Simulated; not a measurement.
The parent structure is SnS in the GeS type structure (space group Pnma, No. 62; a = 10.912 Å, b = 3.953 Å, c = 4.112 Å).

Computed with PBEsol-D3(BJ)/PAW, spin-orbit coupling left out.

For the base:

| Quantity | Value |
|---|---|
| Volume per atom | 22.17 Å³ |

Modification: the layers are restacked (one layer a cell, next layer shifted by [0, 1/2], start Ama2; a/√3 is a third of the long diagonal of a hexagonal layer's cell, and shifts in brackets are in units of the in-plane vectors) and relaxed.

Starting cell:

```xyz
4
Lattice="-3.9534 0.0000 0.0000 0.0000 -4.1121 0.0000 0.0000 2.0560 5.4558" Properties=species:S:1:pos:R:3 pbc="T T T"
Sn    -0.9883    -0.3817     0.0000
S     -2.9650    -2.1540     0.3016
S     -0.9883    -0.0980     2.5959
Sn    -2.9650    -2.4377     2.8976
```

**Question.** What happens to the energy relative to the base and volume per atom?

**Answer.** The energy per atom hardly moves (to 0.01 eV only: unlike meshes or grids); the volume per atom shrinks by 0.266 Å³, from 22.17 Å³ to 21.91 Å³. The layers themselves change too: the relaxation ends in the more symmetric space group Cmcm (No. 63), so this isn't the effect of stacking alone.

Stability against distortions was not tested. The final runs are not spin-polarised.
